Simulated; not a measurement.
The parent structure is PtSe2 in the CdI2 type structure (space group P-3m1, No. 164; a = 3.772 Å, c = 4.818 Å; layered).

Structures relaxed with plane-wave PAW DFT at the PBE-D3(BJ) level (unnamed code 420 eV), no spin-orbit coupling.

Base:

Simulated powder pattern, Co Kα, λ = 1.79026 Å (kinematic, ideal powder, no thermal factors, no anomalous dispersion; the 14 strongest lines at most, above 2 %, up to 2θ = 90°):

```
2θ (°)  I/Imax (%)    hkl
------  ----------  -----
21.41           38  (001)
31.80           18  (100)
38.66          100  (101)
54.99           47  (012)
56.66           36  (110)
61.28           15  (111)
66.46          2.5  (200)
67.74          3.3  (003)
70.71           18  (021)
76.78           12  (013)
82.92           16  (202)
```

The change: S takes the place of Se on all its sites; the structure is relaxed again.

After the change:

Simulated powder pattern, Co Kα, λ = 1.79026 Å (kinematic, ideal powder, no thermal factors, no anomalous dispersion; the 14 strongest lines at most, above 2 %, up to 2θ = 90°):

```tsv
2θ (°)	I/Imax (%)	hkl
22.16	64	(001)
33.53	50	(100)
40.56	100	(101)
45.22	5.1	(002)
57.45	46	(012)
59.94	26	(110)
64.73	24	(111)
70.43	3.6	(003)
70.46	6.9	(200)
74.90	18	(021)
78.15	7.2	(112)
80.30	14	(013)
87.77	15	(202)
```

The indices refer to each structure's own conventional cell; one index is shown for lines that coincide.

Stability against distortions was not tested. The final runs are not spin-polarised.
